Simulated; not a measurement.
**Effect of biaxial strain −3.24 %, plane normal [111], relaxed out of plane on SnTe**

Take SnTe in the rock salt structure (space group Fm-3m, No. 225; a = 6.409 Å) as the base. Axes: x, y, z lie along the cube axes.

Perturbation: biaxial strain −3.24 %, plane normal [111], relaxed out of plane (Cartesian); in-plane vectors clamped, the third vector and the atoms free.

Computed with PBE/PAW, no SOC. Γ-centred 13×13×13 mesh, Fermi–Dirac width 0.05 eV.

| quantity | base | changed | shift |
|---|---|---|---|
| space group | Fm-3m (No. 225) | R-3m (No. 166) | – |
| energy relative to the base (free energy F) | 0 meV/atom | +14 meV/atom | +14 meV/atom |
| pressure (mean of the normal stresses, compression positive) | 0.0 GPa | 1.4 GPa | +1.4 GPa |
| band gap | 0.05 eV | zero | – |
| out-of-plane strain (rough) | – | +3.24 % | – |
| mean in-plane stress (compression positive) (rough) | – | +2.1 GPa | – |

Cost of the whole job for the changed cell (relaxation, final SCF and bands): around 80 core-seconds (rough).

Without a gap, meshes like the base's 13×13×13 leave anisotropic stresses uncertain by several tenths of a GPa, and small strain energies with them. With Te present, leaving out spin-orbit coupling can change the band edges. Whether these cells are dynamically stable was not tested. All final runs are without spin polarisation. A zero or small gap of SnTe can be the functional's error rather than a property of the material.
